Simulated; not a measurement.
# A computed series for TiCo3: response to strain

Consider TiCo$_{3}$ in the Cu3Au type structure (space group Pm-3m, No. 221; a = 3.529 Å; weakly magnetic (sensitive to the mesh); relaxed with 0.1 eV smearing). Axes: x, y, z lie along the cube axes.

Strains are applied to the cell and any free atomic positions relax; under stress the whole cell relaxes.

Method: PBEsol, no spin-orbit coupling.

Problem. Only one of these ends up non-magnetic. Which?
A. uniaxial strain ε_zz = +2.01 %
B. uniaxial stress, 1 GPa tension along x
C. uniaxial strain ε_yy = −3.49 %

Solution. C, uniaxial strain ε_yy = −3.49 %. Computed: uniaxial strain ε_zz = +2.01 %: ferrimagnetic; uniaxial stress, 1 GPa tension along x: weakly magnetic (sensitive to the mesh); uniaxial strain ε_yy = −3.49 %: non-magnetic

The magnetic state is the one reached from the starting moments; the real material's order can differ, and small cells can't hold many antiferromagnetic ones. Stability under load was not tested beyond the relaxation. Starting moments died away, wholly or in part, for the base and uniaxial strain ε_yy = −3.49 %; another magnetic solution may exist.
